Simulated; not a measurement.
**A computed series for YNbN3: response to strain**

The parent structure is YNbN3, a hypothetical crystal made by putting these elements on the sites of a known structure type (space group R3c, No. 161; weakly magnetic (sensitive to the mesh)).

```xyz
10
Lattice="2.7931 1.6126 4.6816 -2.7931 1.6126 4.6816 0.0000 -3.2252 4.6816" Properties=species:S:1:pos:R:3 pbc="T T T"
Y      0.0000     0.0000     3.8187
Y      0.0000     0.0000    10.8411
Nb     0.0000     0.0000     7.0679
Nb     0.0000     0.0000     0.0455
N     -1.6004     0.3356     5.6486
N      1.0908     1.2181     5.6486
N      0.5095    -1.5538     5.6486
N      1.7023    -0.3945     7.9893
N     -0.5095     1.6714     7.9893
N     -1.1927    -1.2770     7.9893
```

Cartesian axes are those of the cell as printed.

Strains are applied to the cell and any free atomic positions relax; under biaxial strain the out-of-plane vector relaxes too.

All numbers come from PBEsol (PAW; 420 eV plane waves; without spin-orbit coupling).

Notes on the quantities. energy relative to the base: free energy F; pressure: mean of the normal stresses, compression positive.

| case | energy relative to the base | largest site moment | space group | pressure |
|---|---|---|---|---|
| base | 0 meV/atom | 0.25 μB | R3c (No. 161) | 0.0 GPa |
| biaxial strain −4.24 %, plane normal [001], relaxed out of plane | +51 meV/atom | 0.22 μB | R3c (No. 161) | [?] |
| biaxial strain +1.00 %, plane normal [001], relaxed out of plane | [?] | 0.25 μB | R3c (No. 161) | -2.2 GPa |
| uniaxial strain ε_yy = −2.73 % | +9.7 meV/atom | 0.25 μB | Cc (No. 9) | [?] |
| uniaxial strain ε_zz = −1.37 % | +1.4 meV/atom | 0.25 μB | R3c (No. 161) | [?] |

Task: Complete the table.

Result: 
- biaxial strain −4.24 %, plane normal [001], relaxed out of plane, pressure: 10.4 GPa
- biaxial strain +1.00 %, plane normal [001], relaxed out of plane, energy relative to the base: +2.6 meV/atom
- uniaxial strain ε_yy = −2.73 %, pressure: 6.1 GPa
- uniaxial strain ε_zz = −1.37 %, pressure: 2.0 GPa

The magnetic state is the one reached from the starting moments; the lowest-energy order can differ, and small cells can't hold many antiferromagnetic ones. Without a gap, meshes like the base's 10×10×10 leave anisotropic stresses uncertain by several tenths of a GPa, and small strain energies with them. Stability against distortions was not tested.
